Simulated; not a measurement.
Structure of molten silicon (Si100) (periodic cell): The frame is taken from the liquid, at a set temperature of 1900 K (mean kinetic temperature of the stretch 1976 K), run with the CHGNet potential and a short-range wall. The volume is set by the preparation, not predicted. It is a model cell: composition and starting density were chosen by hand, and all elements were melted together. Levels lie close to the Fermi energy in this frame, and no moments were tried. The stretch lasted under a few ps.

```
Si
1.0
   12.79193     0.00000     0.00000
    0.00000    12.79193     0.00000
    0.00000     0.00000    12.79193
Si
100
Direct
  0.65737   0.54725   0.30631
  0.26466   0.13606   0.41336
  0.78068   0.82725   0.46545
  0.45156   0.51038   0.31953
  0.46670   0.92753   0.44074
  0.41221   0.79065   0.79358
  0.20124   0.45417   0.13349
  0.68247   0.08537   0.81037
  0.88882   0.31410   0.87342
  0.84701   0.67568   0.28567
  0.28629   0.26934   0.87217
  0.03263   0.14153   0.25748
  0.29885   0.30023   0.11209
  0.23163   0.13686   0.99591
  0.05816   0.17773   0.09129
  0.60730   0.08555   0.62760
  0.71591   0.65572   0.15738
  0.51230   0.16875   0.21844
  0.69662   0.84030   0.26852
  0.22051   0.50100   0.30539
  0.61549   0.60903   0.64065
  0.44119   0.66076   0.94225
  0.45667   0.35386   0.69022
  0.72854   0.00211   0.52173
  0.07109   0.43177   0.68590
  0.07603   0.66490   0.44759
  0.34067   0.79974   0.53202
  0.35392   0.49262   0.63952
  0.91189   0.13150   0.95023
  0.09549   0.94578   0.36544
  0.80769   0.42004   0.66739
  0.04618   0.95616   0.80241
  0.67521   0.42548   0.48101
  0.22475   0.49485   0.82189
  0.20292   0.81391   0.29169
  0.94648   0.78769   0.78567
  0.16243   0.97324   0.97767
  0.52693   0.99244   0.81237
  0.16527   0.65107   0.90237
  0.03083   0.72662   0.63595
  0.80247   0.01767   0.70355
  0.88646   0.95997   0.94732
  0.95298   0.33425   0.05124
  0.90344   0.49518   0.92225
  0.66378   0.32666   0.91079
  0.65424   0.04947   0.27837
  0.89323   0.48118   0.26840
  0.38128   0.03331   0.06687
  0.92888   0.29974   0.25935
  0.28949   0.91612   0.70267
  0.11861   0.34045   0.29388
  0.71533   0.38907   0.21496
  0.28957   0.11107   0.70420
  0.98106   0.66370   0.90607
  0.09973   0.40704   0.94989
  0.27440   0.23402   0.54850
  0.31902   0.65784   0.29649
  0.75523   0.77434   0.00590
  0.83626   0.76499   0.62384
  0.47115   0.33177   0.88293
  0.88514   0.89502   0.25830
  0.58583   0.69824   0.83306
  0.23659   0.74489   0.06121
  0.72609   0.07512   0.98037
  0.90221   0.59446   0.11136
  0.75346   0.62408   0.88106
  0.64212   0.76611   0.56430
  0.76938   0.20648   0.08840
  0.46697   0.75440   0.38520
  0.33388   0.89612   0.92966
  0.09806   0.12409   0.69385
  0.80802   0.59585   0.52099
  0.95044   0.78873   0.37816
  0.22380   0.17804   0.24778
  0.52246   0.59533   0.12652
  0.77981   0.31382   0.38981
  0.45649   0.17253   0.62827
  0.99855   0.51008   0.53333
  0.19580   0.42399   0.54640
  0.76530   0.85125   0.78318
  0.95141   0.99873   0.09805
  0.51718   0.32122   0.36293
  0.64178   0.44728   0.72164
  0.52790   0.32000   0.10380
  0.35279   0.38654   0.40675
  0.72783   0.28852   0.75075
  0.79690   0.17255   0.53029
  0.79431   0.12432   0.35832
  0.52946   0.94513   0.97499
  0.56659   0.85773   0.69485
  0.31045   0.98212   0.26958
  0.24924   0.95554   0.49111
  0.54251   0.59196   0.48336
  0.43653   0.09050   0.39760
  0.93701   0.81568   0.08911
  0.92795   0.17019   0.75144
  0.39791   0.73206   0.10384
  0.94650   0.92420   0.53534
  0.19511   0.79452   0.81633
  0.56590   0.53286   0.93602
```

All values below come from PBE, scalar-relativistic without spin-orbit coupling (plane waves to 420 eV, PAW). Sampling: one k-point at (1/4, 1/4, 1/4); Fermi-Dirac width 0.1 eV; no spin polarisation. One k-point is coarse where levels lie close to the Fermi energy, as here: forces can move by some tenths of an eV/Å on a denser mesh.

Task: What static pressure (without the ions' kinetic part) does the frame have on this sampling and cutoff?

Result: -2.18 GPa

Task: List the forces that the calculation returns.

Result: 
```json
[
 {"atom": "Si1", "Fx": "-0.23", "Fy": "-0.15", "Fz": "0.60"},
 {"atom": "Si2", "Fx": "-0.59", "Fy": "-1.57", "Fz": "-0.59"},
 {"atom": "Si3", "Fx": "-0.47", "Fy": "0.75", "Fz": "-2.16"},
 {"atom": "Si4", "Fx": "0.97", "Fy": "0.88", "Fz": "-0.49"},
 {"atom": "Si5", "Fx": "0.12", "Fy": "-1.62", "Fz": "0.82"},
 {"atom": "Si6", "Fx": "-0.37", "Fy": "-0.32", "Fz": "0.09"},
 {"atom": "Si7", "Fx": "-0.87", "Fy": "-0.64", "Fz": "-1.19"},
 {"atom": "Si8", "Fx": "-0.71", "Fy": "1.80", "Fz": "-0.62"},
 {"atom": "Si9", "Fx": "-0.45", "Fy": "0.22", "Fz": "-1.08"},
 {"atom": "Si10", "Fx": "-0.28", "Fy": "-0.90", "Fz": "0.33"},
 {"atom": "Si11", "Fx": "-0.03", "Fy": "-0.04", "Fz": "-0.19"},
 {"atom": "Si12", "Fx": "0.14", "Fy": "-1.16", "Fz": "1.86"},
 {"atom": "Si13", "Fx": "0.61", "Fy": "-0.62", "Fz": "0.06"},
 {"atom": "Si14", "Fx": "0.48", "Fy": "1.48", "Fz": "0.53"},
 {"atom": "Si15", "Fx": "0.51", "Fy": "0.01", "Fz": "-2.47"},
 {"atom": "Si16", "Fx": "0.99", "Fy": "-0.36", "Fz": "0.12"},
 {"atom": "Si17", "Fx": "-0.87", "Fy": "0.67", "Fz": "-0.77"},
 {"atom": "Si18", "Fx": "0.14", "Fy": "-0.39", "Fz": "0.47"},
 {"atom": "Si19", "Fx": "0.38", "Fy": "0.52", "Fz": "0.41"},
 {"atom": "Si20", "Fx": "0.07", "Fy": "-0.40", "Fz": "1.18"},
 {"atom": "Si21", "Fx": "0.44", "Fy": "-0.20", "Fz": "1.66"},
 {"atom": "Si22", "Fx": "-1.09", "Fy": "0.29", "Fz": "-0.89"},
 {"atom": "Si23", "Fx": "1.23", "Fy": "-0.36", "Fz": "0.60"},
 {"atom": "Si24", "Fx": "-0.01", "Fy": "-0.33", "Fz": "-0.34"},
 {"atom": "Si25", "Fx": "0.17", "Fy": "0.11", "Fz": "0.53"},
 {"atom": "Si26", "Fx": "0.25", "Fy": "0.04", "Fz": "0.35"},
 {"atom": "Si27", "Fx": "0.11", "Fy": "0.25", "Fz": "0.29"},
 {"atom": "Si28", "Fx": "-0.97", "Fy": "0.42", "Fz": "0.04"},
 {"atom": "Si29", "Fx": "0.56", "Fy": "1.81", "Fz": "0.28"},
 {"atom": "Si30", "Fx": "-0.34", "Fy": "0.28", "Fz": "0.41"},
 {"atom": "Si31", "Fx": "1.66", "Fy": "1.09", "Fz": "-1.52"},
 {"atom": "Si32", "Fx": "0.44", "Fy": "-0.09", "Fz": "0.55"},
 {"atom": "Si33", "Fx": "-0.47", "Fy": "1.01", "Fz": "0.65"},
 {"atom": "Si34", "Fx": "-0.31", "Fy": "-0.75", "Fz": "-0.62"},
 {"atom": "Si35", "Fx": "0.44", "Fy": "0.04", "Fz": "-0.53"},
 {"atom": "Si36", "Fx": "-0.04", "Fy": "1.18", "Fz": "0.00"},
 {"atom": "Si37", "Fx": "-0.85", "Fy": "-1.30", "Fz": "-0.51"},
 {"atom": "Si38", "Fx": "-0.76", "Fy": "0.68", "Fz": "-2.19"},
 {"atom": "Si39", "Fx": "-0.08", "Fy": "-1.36", "Fz": "1.50"},
 {"atom": "Si40", "Fx": "0.29", "Fy": "-0.01", "Fz": "-1.15"},
 {"atom": "Si41", "Fx": "1.65", "Fy": "-0.20", "Fz": "-1.10"},
 {"atom": "Si42", "Fx": "-1.51", "Fy": "-2.57", "Fz": "-2.33"},
 {"atom": "Si43", "Fx": "-0.11", "Fy": "-0.26", "Fz": "0.46"},
 {"atom": "Si44", "Fx": "-0.19", "Fy": "0.53", "Fz": "0.27"},
 {"atom": "Si45", "Fx": "-0.84", "Fy": "0.07", "Fz": "1.71"},
 {"atom": "Si46", "Fx": "-0.79", "Fy": "-0.59", "Fz": "-0.54"},
 {"atom": "Si47", "Fx": "-0.43", "Fy": "0.34", "Fz": "-0.33"},
 {"atom": "Si48", "Fx": "0.00", "Fy": "0.03", "Fz": "0.78"},
 {"atom": "Si49", "Fx": "-0.04", "Fy": "0.07", "Fz": "0.22"},
 {"atom": "Si50", "Fx": "0.18", "Fy": "-0.15", "Fz": "-0.58"},
 {"atom": "Si51", "Fx": "0.03", "Fy": "0.30", "Fz": "-0.34"},
 {"atom": "Si52", "Fx": "-0.03", "Fy": "-0.23", "Fz": "0.31"},
 {"atom": "Si53", "Fx": "-0.11", "Fy": "0.63", "Fz": "0.44"},
 {"atom": "Si54", "Fx": "0.28", "Fy": "-0.38", "Fz": "1.21"},
 {"atom": "Si55", "Fx": "0.59", "Fy": "0.48", "Fz": "0.28"},
 {"atom": "Si56", "Fx": "-0.19", "Fy": "2.18", "Fz": "2.23"},
 {"atom": "Si57", "Fx": "0.74", "Fy": "0.94", "Fz": "-0.35"},
 {"atom": "Si58", "Fx": "0.23", "Fy": "-0.22", "Fz": "-0.05"},
 {"atom": "Si59", "Fx": "0.65", "Fy": "-0.75", "Fz": "0.80"},
 {"atom": "Si60", "Fx": "-0.11", "Fy": "0.36", "Fz": "0.22"},
 {"atom": "Si61", "Fx": "-1.00", "Fy": "1.35", "Fz": "-1.72"},
 {"atom": "Si62", "Fx": "0.75", "Fy": "0.22", "Fz": "-0.92"},
 {"atom": "Si63", "Fx": "-2.62", "Fy": "0.61", "Fz": "-0.62"},
 {"atom": "Si64", "Fx": "-0.25", "Fy": "-1.35", "Fz": "0.62"},
 {"atom": "Si65", "Fx": "-0.31", "Fy": "0.10", "Fz": "-0.25"},
 {"atom": "Si66", "Fx": "-0.09", "Fy": "-0.09", "Fz": "0.44"},
 {"atom": "Si67", "Fx": "-0.49", "Fy": "0.20", "Fz": "-1.08"},
 {"atom": "Si68", "Fx": "0.25", "Fy": "1.28", "Fz": "0.71"},
 {"atom": "Si69", "Fx": "0.27", "Fy": "-0.92", "Fz": "0.16"},
 {"atom": "Si70", "Fx": "-0.34", "Fy": "-0.35", "Fz": "0.51"},
 {"atom": "Si71", "Fx": "0.07", "Fy": "-1.04", "Fz": "0.15"},
 {"atom": "Si72", "Fx": "-0.03", "Fy": "-0.60", "Fz": "0.17"},
 {"atom": "Si73", "Fx": "1.81", "Fy": "-0.23", "Fz": "1.85"},
 {"atom": "Si74", "Fx": "-0.36", "Fy": "0.16", "Fz": "-0.85"},
 {"atom": "Si75", "Fx": "0.67", "Fy": "-0.58", "Fz": "-0.01"},
 {"atom": "Si76", "Fx": "0.82", "Fy": "-0.97", "Fz": "-1.07"},
 {"atom": "Si77", "Fx": "-1.70", "Fy": "1.08", "Fz": "-0.09"},
 {"atom": "Si78", "Fx": "-0.36", "Fy": "0.70", "Fz": "-0.12"},
 {"atom": "Si79", "Fx": "0.85", "Fy": "-0.77", "Fz": "-0.10"},
 {"atom": "Si80", "Fx": "-0.22", "Fy": "-0.44", "Fz": "0.14"},
 {"atom": "Si81", "Fx": "1.74", "Fy": "1.40", "Fz": "2.84"},
 {"atom": "Si82", "Fx": "0.71", "Fy": "-0.13", "Fz": "-0.41"},
 {"atom": "Si83", "Fx": "-2.14", "Fy": "0.06", "Fz": "0.17"},
 {"atom": "Si84", "Fx": "-0.28", "Fy": "0.12", "Fz": "-0.01"},
 {"atom": "Si85", "Fx": "-1.57", "Fy": "-0.33", "Fz": "0.80"},
 {"atom": "Si86", "Fx": "0.63", "Fy": "-2.64", "Fz": "-0.21"},
 {"atom": "Si87", "Fx": "0.18", "Fy": "1.11", "Fz": "1.45"},
 {"atom": "Si88", "Fx": "0.69", "Fy": "-0.21", "Fz": "-0.79"},
 {"atom": "Si89", "Fx": "0.04", "Fy": "-0.40", "Fz": "2.35"},
 {"atom": "Si90", "Fx": "-0.33", "Fy": "0.47", "Fz": "1.23"},
 {"atom": "Si91", "Fx": "0.12", "Fy": "-0.06", "Fz": "-0.88"},
 {"atom": "Si92", "Fx": "-0.51", "Fy": "0.31", "Fz": "-0.15"},
 {"atom": "Si93", "Fx": "-0.77", "Fy": "0.07", "Fz": "-2.01"},
 {"atom": "Si94", "Fx": "0.81", "Fy": "1.66", "Fz": "-1.05"},
 {"atom": "Si95", "Fx": "-0.42", "Fy": "-1.78", "Fz": "-0.88"},
 {"atom": "Si96", "Fx": "-0.35", "Fy": "-0.18", "Fz": "-0.01"},
 {"atom": "Si97", "Fx": "2.19", "Fy": "0.27", "Fz": "1.54"},
 {"atom": "Si98", "Fx": "0.40", "Fy": "-0.68", "Fz": "0.13"},
 {"atom": "Si99", "Fx": "0.24", "Fy": "2.57", "Fz": "-1.45"},
 {"atom": "Si100", "Fx": "0.71", "Fy": "-1.54", "Fz": "0.12"}
]
```
(forces in eV/Å)
